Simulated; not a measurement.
Short convergence ladders for black phosphorus (P, 4 atoms in the cell; Cm with one atom moved off its site)

```
CELL_PARAMETERS angstrom
      1.64672    -5.21380     0.00000
      1.64672     5.21380     0.00000
      0.00000     0.00000     4.35810
ATOMIC_POSITIONS crystal
  P  0.10170 0.89830 0.93087
  P  0.39830 0.60170 0.41940
  P  0.60170 0.39830 0.58060
  P  0.89830 0.10170 0.08060
```

Base method: PBE (plane waves, PAW).

Base settings: basis.ecutwfc = 420 eV; kpoints.mp_grid.grid = 8 8 6; hamiltonian.xc = pbe; hamiltonian.pseudopotentials = {kind: paw} (the program's default PAW files); scf.occupations.method = fermi_dirac; scf.occupations.width = 0.05 eV.

The count of work is k-points × plane waves × bands × iterations; it is no time. Core times come from one kind of shared machine, to one figure; runs under 30 s give none.

**The k-point mesh at a smearing width of 0.05 eV**

The second cell is the first with its lattice scaled by 0.98.

Only quantities that move along the ladder and can be compared are tabulated.

```csv
kpoints.mp_grid.grid,free energy less the last step's (meV/atom),energy of the compressed cell less the first (meV/atom),pressure (GPa),largest difference of a force vector from the last step's (eV/Å),count of work / last,core time / last (rough)
4 4 3,28.15,40.61,3.05,0.071,0.0068,–
5 5 4,7.03,40.99,3.14,0.047,0.013,–
11 11 8,0.05,40.10,2.98,0.004,0.092,–
17 17 12,-0.02,40.25,2.99,0.001,0.32,0.3
20 20 15,-0.01,40.29,2.99,0.000,0.54,0.5
25 25 18,0.00,40.29,2.99,0.000,1.0,1
```

Coarsest kpoints.mp_grid.grid that holds the free energy within 0.5 meV/atom of the last step, with all finer ones: 11 11 8, at 0.092 of the last step's count of work; the step before is off by 7.0 meV/atom.

Coarsest kpoints.mp_grid.grid that holds the forces within 0.02 eV/Å of the last step, with all finer ones: 11 11 8, at 0.092 of the last step's count of work; the step before is off by 0.047 eV/Å.

Coarsest kpoints.mp_grid.grid that holds the energy of the compressed cell less the first within 0.5 meV/atom of the last step, with all finer ones: 11 11 8, at 0.092 of the last step's count of work; the step before is off by 0.70 meV/atom.

The energy difference between the two cells stays within 1 meV/atom of the last step's from 4 4 3 on, the total only from 11 11 8 on: much of the error is common to both cells and cancels.

**The width of Gaussian smearing**

In this ladder: kpoints.mp_grid.grid = 13 13 10; scf.occupations.method = gaussian.

Narrow widths need finer meshes than wide ones, so the last steps can hold mesh noise.

Only quantities that move along the ladder and can be compared are tabulated; pressure and forces are left out, as mesh noise rules them at narrow widths.

```csv
scf.occupations.width,free energy less the last step's (meV/atom),energy extrapolated to zero width less the last step's (meV/atom)
1 eV,-27.61,16.72
0.5 eV,-3.18,1.40
0.3 eV,-0.83,0.11
0.2 eV,-0.35,-0.04
0.1 eV,-0.09,-0.02
0.05 eV,0.00,0.00
```

Widest scf.occupations.width that holds the energy extrapolated to zero width within 2 meV/atom of the last step, with all finer ones: 0.5 eV; the step before is off by 17 meV/atom.

Widest scf.occupations.width that holds the free energy within 2 meV/atom of the last step, with all finer ones: 0.3 eV; the step before is off by 3.2 meV/atom.

**The width of cold smearing**

In this ladder: kpoints.mp_grid.grid = 13 13 10; scf.occupations.method = cold.

Narrow widths need finer meshes than wide ones, so the last steps can hold mesh noise.

Only quantities that move along the ladder and can be compared are tabulated; pressure and forces are left out, as mesh noise rules them at narrow widths.

```csv
scf.occupations.width,free energy less the last step's (meV/atom)
0.5 eV,2.32
0.3 eV,0.02
0.2 eV,-0.09
0.1 eV,-0.04
0.05 eV,0.00
```

Widest scf.occupations.width that holds the free energy within 1 meV/atom of the last step, with all finer ones: 0.3 eV; the step before is off by 2.3 meV/atom.

On the base run: the starting cell has typed, rounded lattice constants, without a prior relaxation at this level. Its lattice was rescaled by up to half a per cent. One atom was moved a little off its site on purpose. The program's pressure includes its estimate of the finite-basis (Pulay) stress.

Left out of this page: 4 runs of the series outside the window shown, repeating another row's setting, or not comparable; 1 run of the series unsound by tests on forces, stress, charge or solver warnings.

Keys are those of the program.
